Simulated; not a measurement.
## KNbO3: pressure series

The parent structure is KNbO3 in the cubic perovskite structure (space group Pm-3m, No. 221).

```cif
data_KNbO3
_chemical_formula_sum 'K1 Nb1 O3'
_space_group_name_H-M_alt 'Pm-3m'
_space_group_IT_number 221
_space_group_name_Hall '-P 4 2 3'
_cell_length_a 3.99619
_cell_length_b 3.99619
_cell_length_c 3.99619
_cell_angle_alpha 90.000
_cell_angle_beta 90.000
_cell_angle_gamma 90.000
loop_
_atom_site_label
_atom_site_type_symbol
_atom_site_symmetry_multiplicity
_atom_site_Wyckoff_symbol
_atom_site_fract_x
_atom_site_fract_y
_atom_site_fract_z
_atom_site_occupancy
K1 K 1 a 0.00000 0.00000 0.00000 1
Nb1 Nb 1 b 0.50000 0.50000 0.50000 1
O1 O 3 c 0.00000 0.50000 0.50000 1
```

Cell and atoms are relaxed at each pressure.

Level of theory: DFT with r2SCAN, PAW potentials and a 500 eV plane-wave cutoff, no spin-orbit coupling.

```json
[
 {"case": "base", "density": "4.68 g/cm³", "band gap": "1.95 eV"},
 {"case": "pressure −2 GPa", "density": "4.63 g/cm³", "band gap": "1.92 eV"},
 {"case": "pressure −1 GPa", "density": "4.66 g/cm³", "band gap": "1.94 eV"},
 {"case": "pressure 3 GPa", "density": "4.75 g/cm³", "band gap": "1.98 eV"},
 {"case": "pressure 7 GPa", "density": "4.84 g/cm³", "band gap": "…"},
 {"case": "pressure 15 GPa", "density": "…", "band gap": "2.10 eV"},
 {"case": "pressure 30 GPa", "density": "…", "band gap": "2.22 eV"},
 {"case": "pressure 50 GPa", "density": "5.58 g/cm³", "band gap": "2.34 eV"},
 {"case": "pressure 75 GPa", "density": "5.90 g/cm³", "band gap": "2.45 eV"},
 {"case": "pressure 100 GPa", "density": "6.19 g/cm³", "band gap": "…"}
]
```

### Question
What belongs in the blanks?

### Answer

- pressure 7 GPa, band gap: 2.03 eV
- pressure 15 GPa, density: 5.00 g/cm³
- pressure 30 GPa, density: 5.27 g/cm³
- pressure 100 GPa, band gap: 2.53 eV

Load acts through the strain it causes; cell and atoms are relaxed under it. No phonon test of stability was made. No other phases were tried under pressure. Many cubic perovskites are stable only at high temperature; tilts and polar distortions were not tested. This is not the structure that KNbO3 has at room temperature and ambient pressure.
